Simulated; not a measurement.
For ZnSnP2 (I-42d, No. 122, 8 atoms in the cell; start mp-4175), PBE (plane waves, PAW) gives:

| Quantity | Value |
|---|---|
| lattice parameter a | 5.703 Å |
| lattice parameter c | 11.435 Å |
| cohesive energy | 3.02 eV/atom |

Problem. What does r²SCAN+rVV10 (plane waves, PAW) give for the same quantities?

Solution. 
- lattice constant a: 5.631 Å (drops by 1.3 %)
- lattice parameter c: 11.286 Å (shrinks by 1.3 %)
- cohesive energy: 3.33 eV/atom (increases by 0.31 eV/atom)

Changes are worked out from the printed values.

Unless a cell is named, each level is at its own relaxed cell (PBE 23.24, r²SCAN+rVV10 22.37 Å³/atom).

Levels without +SOC leave out spin–orbit coupling, which shifts energies and cells of such heavy elements.

Caveats: the relaxation could not lower the start's symmetry, so the cell can be a saddle point above a distorted one (PBE, r²SCAN+rVV10). The program's density-functional and Hartree–Fock values are scalar-relativistic unless marked +SOC, with PAW data made under PBE.

A start named mp-… is a Materials Project structure, which need not be a measured phase.
